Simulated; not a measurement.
Seebeck coefficient (μV/K, mean over directions) of n-type monolayer SnS$_{2}$ against carrier density, the program with HSE06, rigid bands. Computed gap 2.38 eV; densities at which minority carriers matter at this gap, or further valleys turn the trend, are left out. Conductivity mass 0.38 mₑ (harmonic mean over directions), N_c = 1.4e13 cm⁻² at 300 K.

```tsv
electron density	300 K	500 K
1.9e9 cm⁻²	-937	?
1.9e10 cm⁻²	?	-782
1.9e11 cm⁻²	-540	-584
5.7e11 cm⁻²	-446	-489
1.9e12 cm⁻²	-342	-386
5.7e12 cm⁻²	-247	-291
1.9e13 cm⁻²	-146	?
5.7e13 cm⁻²	-66	-99
1.9e14 cm⁻²	-19	-32
```

Fill in the missing entries.


- 1.9e9 cm⁻², 500 K: -981
- 1.9e10 cm⁻², 300 K: -739
- 1.9e13 cm⁻², 500 K: -188

Rigid bands with a gap fixed in temperature, one relaxation time for all states, no polarons or phonon drag, and whether or not such doping can be reached. Spin-orbit coupling is left out. Geometry: cell and atoms relaxed with PBE.
